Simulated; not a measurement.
The starting structures come from a database of crystals and need not be the phases stable at ambient conditions.

 Where the default PAW files enter, the runs use the earlier of the program's two default sets.

By LDA and PBEsol, the system below comes out a metal.

Data:

```
MoN
1.0
    2.84946     0.00000     0.00000
    0.00000    11.39820     0.00000
    1.42473     0.00000     2.46770
Mo N
4 4
Direct
  0.00000   0.75000   0.00000
  0.00000   0.25000   0.00000
  0.00000   0.50000   0.00000
  0.00000   0.00000   0.00000
  0.33333   0.63015   0.33333
  0.66667   0.36985   0.66667
  0.66667   0.13015   0.66667
  0.33333   0.86985   0.33333
```

Space group of this cell: P6_3/mmc. The cell is taken as given; by PBEsol its mean pressure is -7.6 GPa.

The current runs along the normal of the first two printed vectors, which span the (100) plane of the usual hexagonal axes (c is the second vector printed here). G/A is the ballistic conductance of the perfect crystal per area. All runs by the program, plane waves and PAW, without spin-orbit coupling; the base is PBEsol.

```json
[
 {"run": "base", "mean pressure (GPa)": "-7.6", "G/A, both spins (10¹⁵ S/m²)": "1.14"},
 {"run": "all lengths scaled by 0.98", "mean pressure (GPa)": "16.8", "G/A, both spins (10¹⁵ S/m²)": "1.16"},
 {"run": "all lengths scaled by 1.02", "mean pressure (GPa)": "-25.8", "G/A, both spins (10¹⁵ S/m²)": "1.10"},
 {"run": "lda in place of pbesol", "mean pressure (GPa)": "-13.8", "G/A, both spins (10¹⁵ S/m²)": "1.14"},
 {"run": "lengths across the current scaled by 0.98, ions clamped", "mean pressure (GPa)": "8.4", "G/A, both spins (10¹⁵ S/m²)": "1.17"},
 {"run": "lengths across the current scaled by 1.02, ions clamped", "mean pressure (GPa)": "-20.5", "G/A, both spins (10¹⁵ S/m²)": "(withheld)"},
 {"run": "lengths along the current scaled by 0.97, ions clamped", "mean pressure (GPa)": "3.5", "G/A, both spins (10¹⁵ S/m²)": "(withheld)"},
 {"run": "lengths along the current scaled by 1.03, ions clamped", "mean pressure (GPa)": "-16.6", "G/A, both spins (10¹⁵ S/m²)": "1.14"}
]
```

Question: Some entries are withheld; supply them.

Answer: 
- lengths across the current scaled by 1.02, ions clamped, G/A, both spins (10¹⁵ S/m²): 1.08
- lengths along the current scaled by 0.97, ions clamped, G/A, both spins (10¹⁵ S/m²): 1.11
